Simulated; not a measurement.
Substrate model: Si(100) 2x1 dimer surface, one row of 4 dimers, 5 layers, bottom layer H-capped and fixed, every top atom capped by H; cell 7.7 x 15.3 Å; two neighbouring H replaced by SH; about 5 Å thick over the host's atoms, 24 atoms held; the lower dihydride is canted and the layers over it are shifted sideways by a few tenths of an Å, alike in all states. Level of theory: PBE-D3(BJ) (plane waves to 420 eV, PAW). k mesh 2 x 1 x 1. The slab states were run without spin polarisation. Results hold for this slab, coverage and mesh. Barriers come from a climbing-image nudged elastic band between relaxed ends, or a saddle search from its top (force threshold 0.05 eV/Å), without zero-point or thermal terms. The saddle order is not shown. The ends were relaxed from one prepared geometry each.

Consider this step: H2S attacks the fragment of SiH4 (once exchanged) and H2 forms. It starts from the surface left by an earlier step (SiH4 exchanges a ligand with a surface S-H group and H2 forms), after H2 has left. Bonds to break: Si(a0)-H(a4), S(b0)-H(b1). Bonds to form or keep: Si(a0)-S(b0), H(a4)-H(b1).

Relaxed start, atoms near the reaction:

```csv
atom,x (Å),y (Å),z (Å)
H(28),4.623,15.936,9.001
Si(32),1.663,8.293,7.613
Si(33),1.683,12.152,7.609
Si(34),4.080,8.277,7.600
Si(35),4.089,12.183,7.587
Si(36),1.054,10.223,6.414
Si(38),4.709,10.228,6.427
H(60),1.152,12.150,9.017
H(61),4.664,12.272,8.967
S(62),4.812,7.874,9.595
S(64),0.979,8.191,9.662
H(65),2.211,7.772,10.080
Si(a0),4.375,9.775,10.544
H(a2),3.975,9.471,11.947
H(a3),5.598,10.622,10.512
H(a4),3.255,10.390,9.781
S(b0),3.464,12.991,11.559
H(b1),2.648,12.758,12.613
H(b2),2.453,12.790,10.680
```

### Question
Predict the barrier and the reaction energy of this step.

### Answer
Barrier 1.57 eV forward and 1.99 eV back, reaction energy -0.42 eV.

### Question
How long are the bonds that change, at the top of the path?

### Answer
```json
[
 {"pair": "Si(a0)-H(a4)", "start (Å)": "1.49", "top (Å)": "1.73", "end (Å)": "3.35"},
 {"pair": "Si(a0)-S(b0)", "start (Å)": "3.49", "top (Å)": "2.43", "end (Å)": "2.14"},
 {"pair": "H(a4)-H(b1)", "start (Å)": "3.74", "top (Å)": "0.95", "end (Å)": "0.75"},
 {"pair": "S(b0)-H(b1)", "start (Å)": "1.35", "top (Å)": "1.82", "end (Å)": "3.70"}
]
```
